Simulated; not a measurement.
**Effect of tensor shear ε_xy = +2.00 % on Al**

The parent structure is Al in the fcc (Cu type) structure (space group Fm-3m, No. 225; a = 4.041 Å; relaxed with 0.1 eV smearing). Axes: x, y, z lie along the cube axes.

One thing is altered: tensor shear ε_xy = +2.00 % (engineering shear γ = 0.0400), atoms relaxed at fixed cell.

Method: PBE (PAW, no spin-orbit coupling). Γ-centred 28×28×28 mesh, Fermi–Dirac width 0.1 eV.

| quantity | base | changed | shift |
|---|---|---|---|
| volume per atom | 16.50 Å³ | 16.49 Å³ | -0.01 Å³ |
| space group | Fm-3m (No. 225) | Immm (No. 71) | – |
| shortest interatomic distance | 2.858 Å | 2.800 Å | -0.0572 Å |
| energy relative to the base (free energy F) | 0 meV/atom | +2.5 meV/atom | +2.5 meV/atom |
| band gap | zero | zero | – |
| stress (xx, yy, zz, yz, xz, xy; compression positive) | – | (0.2, 0.2, 0.1, 0.0, 0.0, -1.3) GPa | – |

Cost of the whole job for the changed cell (relaxation, final SCF and bands): very roughly 50 core-seconds.

The cells carry an imposed strain or load. Stability against distortions was not tested.
